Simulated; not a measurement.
**What pressure 22.5 GPa does to SnSe**

Start from SnSe in the GeS type structure (space group Pnma, No. 62; a = 11.492 Å, b = 4.169 Å, c = 4.385 Å; layered, stacked along the Cartesian x axis).

Modification: cell and atoms relaxed at a pressure of 22.5 GPa.

Level of theory: PBE-D3(BJ) (PAW, scalar-relativistic without spin-orbit coupling), earlier PAW set. Γ-centred 3×8×8 mesh, Fermi–Dirac width 0.05 eV.

The volume per atom drops by 6.43 Å³, from 26.26 Å³ to 19.83 Å³ and the density increases by 2.03 g/cm³ to 8.28 g/cm³. The space group goes from Pnma (No. 62) to Cmcm (No. 63) and the shortest interatomic distance shrinks by 0.136 Å to 2.630 Å. The band gap becomes zero (base: 0.46 eV) (an upper bound: an edge found on the path is not a true extremum; the base alone).

Final structure:

```
CELL_PARAMETERS angstrom
     10.48266     0.00000     0.00000
      0.00000     3.82546     0.00000
      0.00000     0.00000     3.95643
ATOMIC_POSITIONS crystal
  Sn 0.11315 0.25000 0.00001
  Sn 0.38685 0.75000 0.50001
  Sn 0.88685 0.75000 0.99999
  Sn 0.61315 0.25000 0.49999
  Se 0.86400 0.25000 0.50000
  Se 0.63600 0.75000 0.00000
  Se 0.13600 0.75000 0.50000
  Se 0.36400 0.25000 0.00000
```

A case with no gap was solved on a k-mesh chosen for an insulator, which is coarse for it. Load acts through the strain it causes; cell and atoms are relaxed under it. Whether these cells are dynamically stable was not tested. Competing high-pressure phases were not computed. The final runs are not spin-polarised. Along this pressure series the structure jumps between pressure 4.5 GPa and pressure 9 GPa; cells beyond that are another form of it. The D3 term's C6 switches between coordination references near this geometry, which can add small steps to energies. A zero or small gap of SnSe under pressure 22.5 GPa can be the functional's error rather than a property of the material.
